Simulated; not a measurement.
## FeS2 under a change: pressure 1.5 GPa

Take FeS₂ (space group Pa-3, No. 205; a = 5.403 Å; non-magnetic) as the base.

Modification: a hydrostatic pressure of 1.5 GPa.

Method: r2SCAN, PAW, 500 eV (no spin-orbit coupling). Settings: 5×5×5 k-points, 0.05 eV Fermi–Dirac smearing.

The volume per atom drops by 0.12 Å³ to 13.02 Å³ and the lattice parameter a shrinks by 0.017 Å (5.403 Å → 5.386 Å). The shortest interatomic distance shrinks by 0.004 Å to 2.148 Å and the enthalpy H = E + PV relative to the base's energy amounts to +0.12 eV/atom. The band gap falls by 0.02 eV, from 0.92 eV to 0.90 eV (an upper bound: an edge found on the path is not a true extremum; both cells).

Final structure:

```yaml
crystal:
  lattice:
    - [5.38591, 0.00000, 0.00000]
    - [0.00000, 5.38591, 0.00000]
    - [0.00000, 0.00000, 5.38591]
  atoms:
    - { symbol: Fe, position: [0.00000, 0.00000, 0.00000] }
    - { symbol: Fe, position: [0.50000, 0.50000, 0.00000] }
    - { symbol: Fe, position: [0.00000, 0.50000, 0.50000] }
    - { symbol: Fe, position: [0.50000, 0.00000, 0.50000] }
    - { symbol: S, position: [0.38485, 0.38485, 0.38485] }
    - { symbol: S, position: [0.88485, 0.11515, 0.61515] }
    - { symbol: S, position: [0.61515, 0.88485, 0.11515] }
    - { symbol: S, position: [0.11515, 0.61515, 0.88485] }
    - { symbol: S, position: [0.61515, 0.61515, 0.61515] }
    - { symbol: S, position: [0.11515, 0.88485, 0.38485] }
    - { symbol: S, position: [0.38485, 0.11515, 0.88485] }
    - { symbol: S, position: [0.88485, 0.38485, 0.11515] }
```

Load acts through the strain it causes; cell and atoms are relaxed under it. No phonon test of stability was made. Seeded moments were not kept for the base. The final runs are not spin-polarised.
